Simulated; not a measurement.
Cell and atoms of amorphous Si24O53Ta2:

```xyz
79
Lattice="10.5686 0.0000 0.0000 0.0000 10.5686 0.0000 0.0000 0.0000 10.5686" Properties=species:S:1:pos:R:3 pbc="T T T"
Si     7.0161     9.1364    10.2783
Si     2.4647     7.6112     6.3666
Si     0.7093     4.7988     1.8058
Si     8.0577     6.0142     8.1244
Si     0.7095     7.6310     0.8194
Si     5.9097     2.1848     8.0356
Si     2.5419     9.8047     0.2167
Si     8.5789     7.7593     1.7390
Si     9.4844     4.3811     6.1818
Si     5.3982     3.8898     3.8709
Si     2.0823     1.2523     9.6281
Si     0.0211     0.2358     7.5648
Si     4.6606     1.3082     5.3334
Si     6.1572     8.2291     8.2543
Si     3.8514     5.0437     6.2690
Si     3.5457     5.0310     1.5358
Si    10.3134     7.8744     7.3599
Si     8.0534     0.7983     9.1476
Si     8.5819     7.8090     4.6541
Si     3.8332     3.8035     9.2999
Si     8.4733     3.4132     8.5479
Si     1.3402     5.5464     4.8252
Si     5.6195     8.9402     5.3024
Si     2.0389    10.3934     5.4110
O      8.2224     4.8570     9.2700
O      7.8265    10.5362    10.5541
O      7.6337     8.8524     8.7314
O      3.0495     1.0887     5.3643
O      3.4804     9.4044     1.5151
O      4.5115     8.2954     4.2676
O      4.5908     4.3319     2.5479
O      5.4842     8.7127     9.7068
O      2.6037     4.6100     5.2633
O      2.1698     4.1173     1.6912
O      9.3683     6.9640     8.2996
O      3.2318     0.0225     9.4830
O      9.7473     8.1613     0.6640
O      2.5936     2.7899     9.6402
O      9.2332     3.6491     4.7580
O      5.1437     4.7214     5.2921
O      1.7161     8.4355    10.3713
O      1.2460     7.1971     7.3412
O      0.5823     0.2982     6.0123
O      7.1813     8.2785     1.0716
O      0.6981     5.9936     0.6781
O      5.0701     2.3312     4.1485
O      9.0235     0.5976     7.8290
O      3.9395     4.9232    10.5008
O      5.5573    10.5510     5.0675
O      3.4195     6.5669     2.0962
O      0.2310     5.3158     5.9646
O      0.6292     5.3850     3.3758
O      8.6030     6.2038     4.3916
O      8.2212     5.3186     6.6621
O      3.7528     6.6526     6.6234
O      9.7504     3.4326     7.5013
O      8.4523     6.1445     1.8743
O      6.9416     4.0349     3.3312
O      2.0733     9.7281     3.9421
O      9.9207     3.8970     1.8817
O      1.5416     0.5672     0.4874
O      0.0799     9.2759     8.0891
O      9.6467     8.1406     5.8632
O      1.1989     7.9896     2.3244
O      6.5273     0.7762     8.5328
O      7.1717     3.0950     7.5841
O      8.5513     2.2715     9.6985
O      8.8998     8.4687     3.1878
O      6.5424     6.6351     8.1522
O      5.4070     8.7463     6.9300
O      3.7208     4.3880     7.7619
O      4.9251     1.9712     6.7884
O      2.6736     9.2138     6.4011
O      5.1794     2.8962     9.3049
O      1.9499     7.1114     4.8272
O      7.0982     8.3268     5.0546
O      0.9737     1.1992     8.4535
Ta     8.6740     4.7161     3.1940
Ta     2.9772     8.2926     2.9830
```

Method: PBE, scalar-relativistic without spin-orbit coupling (plane waves to 420 eV, PAW).

Preparation: random packing, a CHGNet melt and quench, and a DFT relaxation. O atoms were pushed apart under 1.9 Å during the dynamics, to hinder bonds among them. The hot cell started wider than the set density and was brought back towards it in steps. It is the lowest in DFT energy of 2 quenches. It is a model cell: composition and starting density were chosen by hand, and all elements were melted together. No dispersion term was used. Its density started from a set value of 2.65 and ended at 2.65 g/cm³. The simulated quench (nominally 320 K/ps over its main leg) is rapid and tends to freeze in more defects than a deposited or slowly cooled glass has. A cell of this size samples the disorder only roughly. The volume was held where the preparation left it, at a PBE pressure of 1.9 GPa. Stress components on the final sampling reach 3.8 GPa.

Neighbours within Si-Si 2.60 Å, Si-O 1.90 Å, Si-Ta 2.78 Å, O-O 1.58 Å, O-Ta 2.60 Å, Ta-Ta 3.12 Å count as bonded. Two cations that share two anions don't count as bonded, nor two that share one unless they lie closer than Si-Si 2.38 Å, Si-Ta 2.71 Å, Ta-Ta 3.04 Å.

**Question.** Give the coordination numbers, mean bond lengths and angles.

**Answer.** 
The mean coordination of Si by anions is 4.00 (24 with 4) and the mean coordination of O comes out as 2.02 (52 with 2, 1 with 3). The mean coordination of Ta by anions is 5.50 (1 with 5, 1 with 6), the mean Si-O bond is 1.639 Å (spread 0.021 Å, 96 counted) and the mean O-Ta bond comes out as 1.989 Å (spread 0.141 Å, 11 counted). The bond angle at Si is mean 109.4°, spread 7.2°, the bond angle at O is mean 130.9°, spread 19.2° and the bond angle at Ta is mean 105.3°, spread 28.7°.

**Question.** Which atoms depart from the most common coordination of their element?

**Answer.** O75 has 3 (Si22 1.68 Å, Si2 1.70 Å, Ta79 2.42 Å); the two Ta atoms differ, so neither number is the most common for Ta: Ta78 has 5 and Ta79 has 6 (O29 1.91 Å, O64 1.92 Å, O59 1.95 Å, O50 1.99 Å, O30 2.00 Å, O75 2.42 Å).

**Question.** List the pairs of like atoms that count as bonded by the rules above.

**Answer.** There are none by these rules.
